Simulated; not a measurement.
```yaml
crystal:
  lattice:
    - [4.67978, 0.00000, 0.00000]
    - [0.00000, 4.67978, 0.00000]
    - [0.00000, 0.00000, 46.72181]
  atoms:
    - { symbol: Cd, position: [0.00000, 0.00000, 0.00000] }
    - { symbol: Te, position: [0.50000, 0.00000, 0.03540] }
    - { symbol: Cd, position: [0.50000, 0.50000, 0.07081] }
    - { symbol: Te, position: [0.00000, 0.50000, 0.10621] }
    - { symbol: Hg, position: [0.00000, 0.00000, 0.14197] }
    - { symbol: Te, position: [0.50000, 0.00000, 0.17774] }
    - { symbol: Hg, position: [0.50000, 0.50000, 0.21351] }
    - { symbol: Te, position: [0.00000, 0.50000, 0.24927] }
    - { symbol: Hg, position: [0.00000, 0.00000, 0.28504] }
    - { symbol: Te, position: [0.50000, 0.00000, 0.32081] }
    - { symbol: Hg, position: [0.50000, 0.50000, 0.35657] }
    - { symbol: Te, position: [0.00000, 0.50000, 0.39234] }
    - { symbol: Hg, position: [0.00000, 0.00000, 0.42810] }
    - { symbol: Te, position: [0.50000, 0.00000, 0.46387] }
    - { symbol: Hg, position: [0.50000, 0.50000, 0.49964] }
    - { symbol: Te, position: [0.00000, 0.50000, 0.53540] }
    - { symbol: Hg, position: [0.00000, 0.00000, 0.57117] }
    - { symbol: Te, position: [0.50000, 0.00000, 0.60694] }
    - { symbol: Hg, position: [0.50000, 0.50000, 0.64270] }
    - { symbol: Te, position: [0.00000, 0.50000, 0.67847] }
    - { symbol: Hg, position: [0.00000, 0.00000, 0.71423] }
    - { symbol: Te, position: [0.50000, 0.00000, 0.75000] }
    - { symbol: Hg, position: [0.50000, 0.50000, 0.78577] }
    - { symbol: Te, position: [0.00000, 0.50000, 0.82153] }
    - { symbol: Hg, position: [0.00000, 0.00000, 0.85730] }
    - { symbol: Te, position: [0.50000, 0.00000, 0.89306] }
    - { symbol: Hg, position: [0.50000, 0.50000, 0.92883] }
    - { symbol: Te, position: [0.00000, 0.50000, 0.96460] }
```

Level of theory: PBE (plane waves to 420 eV, PAW). No spin–orbit coupling; with elements this heavy it can move edges by tenths of an eV. Its k-point mesh 7×7×1, Fermi–Dirac width 0.01 eV.

This cell holds two materials in layers. Name them, and give its gap.

A (001) superlattice of 2 double layers of CdTe and 12 of HgTe (both in the zinc blende type), in-plane lattice that of CdTe; the cell holds Cd2Te14Hg12.
- PBE gap of the superlattice over the mesh and listed points off it = zero: the highest filled and lowest empty states are one degenerate pair at Γ, mostly in the HgTe layers, and bulk HgTe is itself a zero-gap semimetal
